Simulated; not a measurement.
**Au, response to strain**

The reference is Au in the fcc (Cu type) structure (space group Fm-3m, No. 225; a = 4.158 Å; relaxed with 0.1 eV smearing). Axes: x, y, z lie along the cube axes.

Strains are applied to the cell and any free atomic positions relax; under biaxial strain the out-of-plane vector relaxes too.

Level of theory: Kohn–Sham DFT with the PBE functional, run with PAW and 420 eV plane waves, scalar-relativistic without spin-orbit coupling.

| biaxial strain, plane normal [111], relaxed out of plane (%) | out-of-plane strain (%) |
|---|---|
| 0 | 0.00 |
| 0.42 | -0.63 |
| 0.83 | -1.23 |
| 1.25 | ? |
| 1.67 | -2.37 |
| 2.08 | -2.90 |
| 2.5 | -3.42 |

Problem. Fit ε⊥ = −νε + γε² (strains in %) to the rows shown and predict the withheld row.

Solution. Least squares on the printed values gives ν = 1.53 (the biaxial Poisson response) and γ = 0.065 (largest residual 0.00 %); this predicts -1.81 %, and the run gives -1.82 %, in agreement.

No phonon test of stability was made.
